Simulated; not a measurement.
Here is the system:

End structure of O on the 1x1 (111) surface of fcc Pt, one in a 2x2 cell, started at the site 'bridge Pt-Pt (span 2.8 Å)':

```
CELL_PARAMETERS angstrom
      5.61443     0.00000     0.00000
     -2.80721     4.86224     0.00000
      0.00000     0.00000    26.00000
ATOMIC_POSITIONS crystal
  Pt 0.16667 0.33333 0.36788
  Pt 0.16667 0.83333 0.36788
  Pt 0.66667 0.33333 0.36788
  Pt 0.66667 0.83333 0.36788
  Pt 0.33333 0.16667 0.45641
  Pt 0.33333 0.66667 0.45641
  Pt 0.83333 0.16667 0.45641
  Pt 0.83333 0.66667 0.45641
  Pt 0.00034 0.00017 0.54322
  Pt 0.99884 0.49942 0.54766
  Pt 0.49845 0.00006 0.54323
  Pt 0.49845 0.49839 0.54323
  Pt 0.15874 0.33866 0.63497
  Pt 0.15874 0.82007 0.63497
  Pt 0.67723 0.33861 0.63502
  Pt 0.66494 0.83247 0.62976
  O  0.33149 0.16575 0.67909
```

Model: 17-atom slab, 6.9 Å thick at the start under the adsorbate (thin: gaps and levels are the slab's own), 6x6x1 mesh, Fermi-Dirac 0.1 eV, dipole correction, 8 atoms held, the rest relaxed; start symmetry kept, larger cells not searched; no spin, no spin-orbit, no U, no dispersion correction. At the end it is bonded to 3 Pt. In PBE it is, or lies within 0.03 eV of, the lowest of the starts that converged.

A negative adsorption energy means that the adsorbate is more stable on the surface than in its reference.

Question: Give the adsorption energy against ½ O2(g) at the level PBE.

Answer: -1.11 eV

Question: Give the change of the step from the bottom to the top vacuum level, against the clean slab at the level PBE.

Answer: 0.10 eV

Question: What is the computed work function of the top face (PBE)?

Answer: 5.77 eV

Question: Give the change of the work function at the level PBE.

Answer: 0.094 eV
